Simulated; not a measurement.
Ir (Fm-3m) under hydrostatic pressure: mean free path at 300 K by PBEsol, DFPT electron-phonon coupling, linearised Boltzmann equation (plane waves, PAW, scalar-relativistic). The unloaded cell, whose axes the loads refer to:

```xyz
1
Lattice="0.0000 1.9149 1.9149 1.9149 0.0000 1.9149 1.9149 1.9149 0.0000" Properties=species:S:1:pos:R:3 pbc="T T T"
Ir     0.0000     0.0000     0.0000
```

```json
[
 {"hydrostatic pressure (GPa)": "-4", "volume per atom (Å³)": "14.19", "mean free path at 300 K (nm)": "8.61"},
 {"hydrostatic pressure (GPa)": "0", "volume per atom (Å³)": "14.04", "mean free path at 300 K (nm)": "9.04"},
 {"hydrostatic pressure (GPa)": "5", "volume per atom (Å³)": "13.87", "mean free path at 300 K (nm)": "9.56"},
 {"hydrostatic pressure (GPa)": "15", "volume per atom (Å³)": "13.56", "mean free path at 300 K (nm)": "?"}
]
```

Fit a straight line to ln(mean free path at 300 K) against the load over the rows given, and predict the row at 15 GPa.

The means are x̄ = 0.333 GPa and ȳ = 2.2041; Σ(x − x̄)(y − ȳ) = 0.4722 and Σ(x − x̄)² = 40.67, so the slope is 1.16 % per GPa, and the rows given lie within 0.15 % of the line. At 15 GPa the line gives 10.7 nm; the calculation gives 10.6 nm, 1.4 % from it.

Metals; harmonic phonons alone scatter; means over directions. The mean free path is weighted by the current that each state carries. Halving the electron mesh moves these values by up to 6 %; q meshes are mostly untested. Spin-orbit coupling is left out. Stresses and pressures are the targets of the relaxation. The structure type is held at every load. Geometry: relaxed with this functional, without spin-orbit coupling.

Ir is a heavy element, so the missing spin-orbit coupling can shift these values.
